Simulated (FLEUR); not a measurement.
## A short convergence ladder for FeNi (R3m, 2 atoms in the cell)

```
CELL_PARAMETERS angstrom
      1.25164     0.72264     4.11099
     -1.25164     0.72264     4.11099
      0.00000    -1.44527     4.11099
ATOMIC_POSITIONS crystal
  Fe 0.00405 0.00405 0.00405
  Ni 0.50000 0.50000 0.50000
```
Moments meant for the start (each program seeds them in its own way; μB, in the order of the atoms Fe Ni): 4.0 2.0.

Base method: PBEsol, all-electron FLAPW (FLEUR), scalar-relativistic valence.

Base settings: Kmax = 3.7 1/bohr; GmaxXC = 11.1 1/bohr; xcFunctional = PBEs; jspins = 2; l_soc = F; mode = hist; fermiSmearingEnergy = 0.00367493 Htr; mesh (inpgen div1-3) = 7 7 7; inpgen gamma flag = false; Gmax = 11.1 1/bohr.

**The k-point mesh**

The gamma flag is on for the 6 6 6 mesh only, and off for the others.

The second cell is the first with its lattice scaled by 0.98.

Only quantities that move along the ladder and can be compared are tabulated.

The net moment itself shifts with the mesh, so the energy steps include the effect of that shift. The last step is a reference, not a converged limit.

```tsv
kpt_div	free energy less the last step's (meV/atom)	energy of the compressed cell less the first (meV/atom)	net moment (μB/atom)
3 3 3	-25.20	30.34	1.885
5 5 5	31.86	-9.18	1.591
6 6 6	-15.98	-8.83	1.582
7 7 7	0.00	-7.33	1.518
```

Coarsest kpt_div that holds the net moment within 0.05 μB/atom: not settled: the last two steps still differ by 0.064 μB/atom, over half the tolerance, so the ladder does not show it.

On the base run: the starting cell comes from a database of computed structures (which also holds hypothetical and non-ambient phases and stackings), without a prior relaxation at this level. Its lattice was rescaled by up to half a per cent. One atom was moved a little off its site on purpose. The magnetic order is the one reached from the typed start; others were not searched systematically. Values depend on the basis (sphere radii, cutoffs, local orbitals), which need not be converged.
